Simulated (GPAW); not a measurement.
```yaml
crystal:
  lattice:
    - [0.00000, 5.11545, 5.11545]
    - [5.11545, 0.00000, 5.11545]
    - [2.55773, 2.55773, 0.00000]
  atoms:
    - { symbol: Zr, position: [0.00000, 0.00000, 0.00000] }
    - { symbol: Zr, position: [0.00000, 0.50000, 0.00000] }
    - { symbol: Zr, position: [0.50000, 0.00000, 0.00000] }
    - { symbol: Zr, position: [0.50000, 0.50000, 0.00000] }
    - { symbol: O, position: [0.12500, 0.12500, 0.25000] }
    - { symbol: O, position: [0.12500, 0.62500, 0.25000] }
    - { symbol: O, position: [0.62500, 0.12500, 0.25000] }
    - { symbol: O, position: [0.62500, 0.62500, 0.25000] }
    - { symbol: O, position: [0.37695, 0.37695, 0.74609] }
    - { symbol: O, position: [0.37500, 0.87500, 0.75000] }
    - { symbol: O, position: [0.87500, 0.37500, 0.75000] }
    - { symbol: O, position: [0.87500, 0.87500, 0.75000] }
```

Method of the run: PBE, GPAW PAW datasets PBE (gpaw-data 1.0.1) (plane waves; GPAW).

The set-up and first iterations of a GPAW log for ZrO2 (Amm2, 12 atoms in the cell):

```
Input parameters:
  convergence: {bands: -2,
                density: 1e-05}
  kpts: [3 3 5]
  maxiter: 100
  mode: {ecut: 900,
         name: pw}
  nbands: -4
  occupations: {name: fermi-dirac,
                width: 0.01}
  symmetry: {symmorphic: False,
             tolerance: 0.0005}
  xc: PBE

species:
  Zr:
    name: Zirconium
    Z: 40.0
    valence: 12
    core: 28
    charge: 0.0
    file: Zr.PBE.gz

    # Using partial waves for Zr as LCAO basis

  O:
    name: Oxygen
    Z: 8.0
    valence: 6
    core: 2
    charge: 0.0
    file: O.PBE.gz

    # Using partial waves for O as LCAO basis

Reference energy: -407901.103350  # eV

Spin-paired calculation

Convergence criteria:
 Maximum [total energy] change in last 3 cyles: 0.0005 eV / valence electron
 Maximum integral of absolute [dens]ity change: 1e-05 electrons / valence electron
 Maximum integral of absolute [eigenst]ate change: 4e-08 eV^2 / valence electron
   [... lines left out ...]
  52 bands from LCAO basis set

Atomic positions and initial magnetic moments

Positions:
   0 Zr     0.000000    0.000000    0.000000    ( 0.0000,  0.0000,  0.0000)
   1 Zr     2.557725    0.000000    2.557725    ( 0.0000,  0.0000,  0.0000)
   2 Zr     0.000000    2.557725    2.557725    ( 0.0000,  0.0000,  0.0000)
   3 Zr     2.557725    2.557725    5.115450    ( 0.0000,  0.0000,  0.0000)
   4 O      1.278863    1.278863    1.278863    ( 0.0000,  0.0000,  0.0000)
   5 O      3.836587    1.278863    3.836588    ( 0.0000,  0.0000,  0.0000)
   6 O      1.278863    3.836587    3.836587    ( 0.0000,  0.0000,  0.0000)
   7 O      3.836587    3.836587    6.394312    ( 0.0000,  0.0000,  0.0000)
   8 O      3.836587    3.836587    3.856589    ( 0.0000,  0.0000,  0.0000)
   9 O      6.394312    3.836588    6.394312    ( 0.0000,  0.0000,  0.0000)
  10 O      3.836588    6.394312    6.394312    ( 0.0000,  0.0000,  0.0000)
  11 O      6.394312    6.394312    8.952037    ( 0.0000,  0.0000,  0.0000)

Unit cell:
           periodic     x           y           z      points  spacing
  1. axis:    yes    0.000000    5.115450    5.115450    54     0.1094
  2. axis:    yes    5.115450    0.000000    5.115450    54     0.1094
  3. axis:    yes    2.557725    2.557725    0.000000    27     0.1094

  Lengths:   7.234339   7.234339   3.617169
  Angles:   60.000000  60.000000  60.000000

Effective grid spacing dv^(1/3) = 0.1194
     iter     time        total  log10-change:
                         energy   eigst   dens
iter:   1 --:--:--  -128.161083   +0.49
iter:   2 --:--:--  -123.603391   -0.49  -0.88
iter:   3 --:--:--  -111.161404   +0.48  -0.92
iter:   4 --:--:--  -112.277151   -0.91  -1.31
iter:   5 --:--:--  -117.624119   -0.35  -1.32
```

Task: How does the run end?

Result: The run ended unconverged after 100 iterations. It gives no final result for the task that was set. The log goes on:

```
   [... 8 lines left out ...]
iter:  14 --:--:--  -112.134488   -2.39  -2.18
iter:  15 --:--:--  -112.338074   -1.77  -2.08
iter:  16 --:--:--  -112.010334   -1.34  -1.86
   [... lines left out ...]
iter:  99 --:--:--  -112.026795c  -3.84  -9.53c
iter: 100 --:--:--  -112.026795c  -3.69  -9.56c

Did not converge!

Here are some tips:

1) Make sure the geometry and spin-state is physically sound.
2) Use less aggressive density mixing.
3) Solve the eigenvalue problem more accurately at each scf-step.
4) Use a smoother distribution function for the occupation numbers.
5) Try adding more empty states.
6) Use enough k-points.
7) Don't let your structure optimization algorithm take too large steps.
8) Solve the Poisson equation more accurately.
9) Better initial guess for the wave functions.

See details here:

    https://gpaw.readthedocs.io/documentation/convergence.html
Traceback (most recent call last):
   [... frames left out ...]
gpaw.KohnShamConvergenceError: Did not converge!  See text output for help.
```

The starting cell has typed, rounded lattice constants, without a prior relaxation at this level. Its lattice was rescaled by up to half a per cent. For this run, on top of that: 2 x 2 x 1 supercell, one O atom moved by 0.02 angstrom along z.

The run was DFT PBE, plane waves, GPAW PAW datasets PBE (gpaw-data 1.0.1). Main settings of its input:

* **mode**: pw
* **ecut**: 900 eV
* **xc**: PBE
* **kpts**: 3 3 5
* **mesh shift (steps)**: 0 0 0
* **occupations.name**: fermi-dirac
* **occupations.width**: 0.01 eV
* **nbands**: -4
* **convergence.density**: 1e-05 e/electron
* **convergence.bands**: -2
* **symmetry.symmorphic**: false
* **symmetry.tolerance**: 0.0005
